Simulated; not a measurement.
System: antifluorite Be₂C. Method: r²SCANh (PAW).

Run with plane-wave cutoff 520 eV, 10×10×10 k mesh, Fermi–Dirac smearing 0.01 eV, scalar-relativistic PAW data made under PBE.

The cell has the measured lattice: a = b = c = 4.340 Å, α = β = γ = 90.00°.

Question: What does this level give for the band gap and smallest direct gap on the k points sampled?

Answer: 
* **band gap**: 2.03 eV (on the SCF k mesh) (indirect)
* **smallest direct gap on the k points sampled**: 5.21 eV

Note: cell and atoms aren't relaxed at this level (pressure -3.6 GPa).
